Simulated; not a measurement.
Start of a relaxation of (Ge)7/(GaAs)7 zinc blende (110) superlattice on InP -2.0%:

```yaml
crystal:
  lattice:
    - [4.13046, 0.00000, 0.00000]
    - [0.00000, 5.83663, 0.00000]
    - [0.00000, 0.00000, 28.19115]
  atoms:
    - { symbol: Ge, position: [0.00000, 0.00000, 0.00000] }
    - { symbol: Ge, position: [0.50000, 0.25000, 0.00000] }
    - { symbol: Ge, position: [0.50000, 0.50000, 0.07154] }
    - { symbol: Ge, position: [0.00000, 0.75000, 0.07154] }
    - { symbol: Ge, position: [0.00000, 0.00000, 0.14307] }
    - { symbol: Ge, position: [0.50000, 0.25000, 0.14307] }
    - { symbol: Ge, position: [0.50000, 0.50000, 0.21461] }
    - { symbol: Ge, position: [0.00000, 0.75000, 0.21461] }
    - { symbol: Ge, position: [0.00000, 0.00000, 0.28614] }
    - { symbol: Ge, position: [0.50000, 0.25000, 0.28614] }
    - { symbol: Ge, position: [0.50000, 0.50000, 0.35768] }
    - { symbol: Ge, position: [0.00000, 0.75000, 0.35768] }
    - { symbol: Ge, position: [0.00000, 0.00000, 0.42921] }
    - { symbol: Ge, position: [0.50000, 0.25000, 0.42921] }
    - { symbol: Ga, position: [0.50000, 0.50000, 0.50064] }
    - { symbol: As, position: [0.00000, 0.75000, 0.50064] }
    - { symbol: Ga, position: [0.00000, 0.00000, 0.57196] }
    - { symbol: As, position: [0.50000, 0.25000, 0.57196] }
    - { symbol: Ga, position: [0.50000, 0.50000, 0.64328] }
    - { symbol: As, position: [0.00000, 0.75000, 0.64328] }
    - { symbol: Ga, position: [0.00000, 0.00000, 0.71461] }
    - { symbol: As, position: [0.50000, 0.25000, 0.71461] }
    - { symbol: Ga, position: [0.50000, 0.50000, 0.78593] }
    - { symbol: As, position: [0.00000, 0.75000, 0.78593] }
    - { symbol: Ga, position: [0.00000, 0.00000, 0.85725] }
    - { symbol: As, position: [0.50000, 0.25000, 0.85725] }
    - { symbol: Ga, position: [0.50000, 0.50000, 0.92857] }
    - { symbol: As, position: [0.00000, 0.75000, 0.92857] }
```

Level of theory: PBE (plane waves to 420 eV, PAW). Scalar-relativistic, without spin–orbit coupling. Its k-point mesh 8×5×1, Fermi–Dirac width 0.01 eV.

Held fixed: cell quantities a, b, angles; free forces relaxed under 0.02 eV/Å.

Task: What does it relax into, and how much energy is released?

Result: The energy falls by 0.065 eV, and the end has space group Pmm2, which the start had and the run cannot lower.

```yaml
crystal:
  lattice:
    - [4.13046, 0.00000, 0.00000]
    - [0.00000, 5.83663, 0.00000]
    - [0.00000, 0.00000, 28.34002]
  atoms:
    - { symbol: Ge, position: [0.00000, 0.99755, 0.00108] }
    - { symbol: Ge, position: [0.50000, 0.24466, 0.99905] }
    - { symbol: Ge, position: [0.50000, 0.48701, 0.07161] }
    - { symbol: Ge, position: [0.00000, 0.73501, 0.07137] }
    - { symbol: Ge, position: [0.00000, 0.98954, 0.14283] }
    - { symbol: Ge, position: [0.50000, 0.23766, 0.14325] }
    - { symbol: Ge, position: [0.50000, 0.48946, 0.21461] }
    - { symbol: Ge, position: [0.00000, 0.73762, 0.21461] }
    - { symbol: Ge, position: [0.00000, 0.98954, 0.28638] }
    - { symbol: Ge, position: [0.50000, 0.23766, 0.28596] }
    - { symbol: Ge, position: [0.50000, 0.48701, 0.35760] }
    - { symbol: Ge, position: [0.00000, 0.73501, 0.35784] }
    - { symbol: Ge, position: [0.00000, 0.99755, 0.42813] }
    - { symbol: Ge, position: [0.50000, 0.24466, 0.43016] }
    - { symbol: Ga, position: [0.50000, 0.50475, 0.49983] }
    - { symbol: As, position: [0.00000, 0.75545, 0.50118] }
    - { symbol: Ga, position: [0.00000, 0.01478, 0.57211] }
    - { symbol: As, position: [0.50000, 0.26161, 0.57241] }
    - { symbol: Ga, position: [0.50000, 0.51247, 0.64360] }
    - { symbol: As, position: [0.00000, 0.75980, 0.64321] }
    - { symbol: Ga, position: [0.00000, 0.01246, 0.71461] }
    - { symbol: As, position: [0.50000, 0.25987, 0.71461] }
    - { symbol: Ga, position: [0.50000, 0.51247, 0.78561] }
    - { symbol: As, position: [0.00000, 0.75980, 0.78600] }
    - { symbol: Ga, position: [0.00000, 0.01478, 0.85710] }
    - { symbol: As, position: [0.50000, 0.26161, 0.85680] }
    - { symbol: Ga, position: [0.50000, 0.50475, 0.92939] }
    - { symbol: As, position: [0.00000, 0.75545, 0.92803] }
```
